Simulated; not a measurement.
**Nb: element substitutions**

Take Nb in the bcc (W type) structure (space group Im-3m, No. 229; a = 3.2713 Å) as the base.

Each row replaces one element on all its sites; cell and atoms are relaxed.

Calculations: PBEsol (PAW, no spin-orbit coupling).

| change | shortest interatomic distance | density |
|---|---|---|
| base | 2.833 Å | 8.81 g/cm³ |
| Nb → Zr | 3.049 Å | 6.94 g/cm³ |
| Nb → Ta | … | … |
| Nb → Mo | 2.710 Å | 10.40 g/cm³ |

Problem. Complete the table.

Solution. 
- Nb → Ta, shortest interatomic distance: 2.842 Å
- Nb → Ta, density: 17.00 g/cm³

Stability against distortions was not tested. The final runs are not spin-polarised. This is not the structure that Zr has at room temperature and ambient pressure.
